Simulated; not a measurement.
The reference is ZnS in the wurtzite structure (space group P6_3mc, No. 186; a = 3.7822 Å, c = 6.2077 Å). Axes: x lies along a and z along c of the hexagonal cell.

Computed with PBEsol (PAW, no spin-orbit coupling).

It is then changed as follows: the cell is compressed by 3.00 % along x with no lateral relaxation, atoms relaxed at fixed cell.

Predict the stress tensor and what it implies for the stiffness.

Stress of the strained cell less that of the base (GPa, compression positive):
```
   4.02    0.00    0.00
   0.00    1.93    0.00
   0.00    0.00    1.50
```

Then −Δσ_ii/ε with ε = -0.0300 gives secant stiffness values (nonlinear terms included at this strain): C11 ≈ 134 GPa, C12 ≈ 64 GPa and C13 ≈ 50 GPa.

As a check, the harmonic strain energy −½ V₀ Δσ:ε is 7.2 meV/atom; the computed energy rise is 7.1 meV/atom.

No phonon test of stability was made.
